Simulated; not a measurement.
An input (PBEsol (PAW; 420 eV plane waves; no SOC), earlier PAW set):

Input:
```yaml
crystal:
  lattice:
    - [0, 3.4055888099, 3.4055888099]
    - [3.4055888099, 0, 3.4055888099]
    - [3.4055888099, 3.4055888099, 0]
  atoms:
    - { symbol: Mg, position: [0, 0, 0] }
    - { symbol: Te, position: [0.25, 0.25, 0.25] }
basis: { ecutwfc: 420, ecutrho_ratio: 4, xc_grid: 2, fft_grid_basis: typed }
kpoints: { mp_grid: { grid: [9, 9, 9] } }
hamiltonian:
  xc: pbesol
  dispersion: none
  pseudopotentials: { paw: { folder: ./paw }, kind: paw }
scf: { occupations: { method: fermi_dirac, width: 0.05 }, convergence: { dr2_threshold: 0.0000000002 } }
relax: { f_tol: 0.005, max_steps: 50 }
output: { forces: true, stress: true }
checkpoint: { write: state.ck, write_every: 1000 }
```

Which symmetry and how many k-points will the program report, and about how many plane waves at Γ?

Space group F-43m (ITA 216) with 24 operations, k-points 35 of 729, and 1471 plane waves at Γ.

And the final pressure?

-4.29 GPa (compression positive).

The cells carry an imposed strain or load. Whether these cells are dynamically stable was not tested. The cell was made from MgTe in the zinc blende structure (space group F-43m, No. 216) by this change: isotropic strain +5.79 %.
